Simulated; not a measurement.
```xyz
32
Lattice="-5.6675 5.6677 5.6674 5.6683 -5.6682 5.6687 5.6693 5.6699 -5.6679" Properties=species:S:1:pos:R:3 pbc="T T T"
Ga     5.6313     2.8007    -2.7986
Ga     5.7197     0.0343    -0.0414
Ga     5.6703    -2.8323     2.8334
Ga     2.7867     5.7121    -2.8839
Ga     0.0088    -0.0024     0.0097
Ga     2.9142     2.8383    -0.0018
Ga     2.8692     0.0320     2.8755
Ga     5.6345     2.7959     2.7882
Ga     2.7913    -2.8719     5.7191
Ga    -0.0435     5.7105    -0.0440
Ga     0.0458     2.8811     2.8727
Ga     2.8343     5.5774     2.8232
Ga    -0.0423    -0.0468     5.7204
Ga     2.8301     2.8373     5.5855
Ga    -2.7924     5.7125     2.8790
Ga    -2.8394     2.8397     5.6776
As     1.4071    -1.4263     4.2720
P      7.0523     1.4178     1.4057
As     1.4292     4.2627    -1.4144
As    -1.4156     1.4150     4.2500
As     1.4486     1.4395     1.4268
P      4.2523     4.2174     1.4281
P      4.2514     1.4413     4.2280
As    -4.2617     4.2397     4.2262
As    -1.4166     4.2625     1.4267
As     1.4080     7.0634     1.4282
P      1.4303     4.2626     4.2503
As     4.2269    -4.2728     4.2505
As     1.4308     1.4163     7.0734
As     4.2291     4.2403    -4.2601
P      4.2761     1.4177    -1.3932
As     4.2737    -1.3830     1.4056
```

The mixing enthalpy is taken against the end members in the zinc blende type, relaxed in the same cell and mesh.

These are PBE (plane waves to 420 eV, PAW) values and carry that method's errors. Scalar-relativistic, without spin–orbit coupling; PBE gaps are too small against experiment. Its k-point mesh 3×3×3, Fermi–Dirac width 0.01 eV.

Problem. Give the composition and order of this alloy cell, and its volume, bond lengths, mixing enthalpy and gap.

Solution. A 32-atom cell of Ga(P,As) started in the zinc blende structure, site fractions P 0.312, As 0.688, short-range order -0.02 among the nearest mixed sites (0 is random, a negative value favours unlike neighbours), space group P1 at the end.
```
Item                                                                                                    Value
----------------------------------------------------------  -------------------------------------------------
volume per atom                                                                                      22.77 Å³
As–Ga bonds                                                      2.478 Å on average, from 2.468 to 2.497 (44)
Ga–P bonds                                                       2.404 Å on average, from 2.392 to 2.422 (20)
mixing enthalpy per site of the mixed sublattice                                                       10 meV
departure of the mean lattice parameter from Vegard's line  under 0.15 %, inside the noise of the relaxations
PBE gap over the mesh and listed points off it                                                        0.56 eV
```
